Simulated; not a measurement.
The parent structure is TlBr in the CsCl type structure (space group Pm-3m, No. 221; a = 4.0532 Å). Axes: x, y, z lie along the cube axes.

It is then changed as follows: biaxial strain −0.42 %, plane normal [111], relaxed out of plane (Cartesian); in-plane vectors clamped, the third vector and the atoms free.

All numbers come from PBE, PAW, 420 eV (scalar-relativistic without spin-orbit coupling).

Q: Give the band edges at the high-symmetry points of the new zone, measured from its valence-band maximum.

A: 
| point | valence edge (eV) | conduction edge (eV) |
|---|---|---|
| Γ | -1.07 | 7.01 |
| T | -1.67 | 2.31 |
| H₂ | -1.67 | 2.31 |
| H₀ | -1.67 | 2.31 |
| L | 0.00 | 1.99 |
| S₀ | -0.56 | 4.80 |
| S₂ | -0.56 | 4.80 |
| F | -0.56 | 4.80 |

The gap is 1.99 eV, direct at L.

With Tl present, leaving out spin-orbit coupling can change the band edges. Stability against distortions was not tested. Labels are those of the standard path for the cell's own space group.
